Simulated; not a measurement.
The Bader charge of metal in a series of structures.

Cell A: BeO (wurtzite, P6₃mc), 4 atoms in the cell, k-point mesh 18×18×8 on the run's own vectors.
```cif
data_Be2O2
_chemical_formula_sum 'Be2 O2'
_space_group_name_H-M_alt 'P63mc'
_space_group_IT_number 186
_space_group_name_Hall 'P 6c -2c'
_cell_length_a 2.71164
_cell_length_b 2.71164
_cell_length_c 4.40421
_cell_angle_alpha 90.000
_cell_angle_beta 90.000
_cell_angle_gamma 120.000
loop_
_atom_site_label
_atom_site_type_symbol
_atom_site_symmetry_multiplicity
_atom_site_Wyckoff_symbol
_atom_site_fract_x
_atom_site_fract_y
_atom_site_fract_z
_atom_site_occupancy
Be1 Be 2 b 0.66667 0.33333 0.49986 1
O1 O 2 b 0.33333 0.66667 0.37764 1
```

Cell B: ZnO (wurtzite, P6₃mc), 4 atoms in the cell, k-point mesh 12×12×8 on the run's own vectors.
```
ZnO
1.0
    3.27991     0.00000     0.00000
   -1.63996     2.84049     0.00000
    0.00000     0.00000     5.29421
Zn O
2 2
Direct
  0.66667   0.33333   0.50062
  0.33333   0.66667   0.00062
  0.66667   0.33333   0.87969
  0.33333   0.66667   0.37969
```

Computed with an electronic-structure code (plane waves, PAW), its PAW set soft_1, cutoff 420 eV, 500 eV for r2SCAN. The structures are at rest with PBE; other levels are single points on them. HSE06 runs on coarser k-point meshes. Neutral cells; Fermi-Dirac smearing of at most 0.05 eV in the solids, energies taken to zero width. The lattices are those relaxed with PBE, so at other levels the solids can be strained, which adds to the spread. A dispersion term ran beside these levels; it doesn't touch the electrons. Electrons of density maxima off the nuclei are shared among the atoms. Mean over the atoms, with the range where they differ; positive means electrons lost.

Question: Give the Bader charge of metal (e) at the level r2SCAN, cell by cell.

Answer: 
| system | r2SCAN |
|---|---|
| A | 1.76 |
| B | 1.28 |

With r2SCAN the value of A exceeds that of B by 0.48 e.

Question: Does the picture change with the functional?

Answer: 
```
cell   PBE  HSE06
----  ----  -----
A     1.73   1.75
B     1.22   1.30
```

With PBE the value of A exceeds that of B by 0.51 e. With HSE06 the value of A exceeds that of B by 0.45 e.

The program is a quantum-chemistry and plane-wave code.
